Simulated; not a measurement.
Base system: K in the bcc (W type) structure (space group Im-3m, No. 229; a = 5.288 Å; relaxed with 0.1 eV smearing). Axes: x, y, z lie along the cube axes.

Method: PBE, spin-orbit coupling left out, earlier PAW set.

The change: the cell is compressed by 2.62 % along z with no lateral relaxation, atoms relaxed at fixed cell.

**Question.** Estimate the effect on the stress and energy relative to the base.

**Answer.** The stress (xx, yy, zz, yz, xz, xy; compression positive) is (0.1, 0.1, 0.1, 0.0, 0.0, 0.0) GPa; the energy rises by 0.7 meV/atom.

The cells carry an imposed strain or load. No phonon test of stability was made.
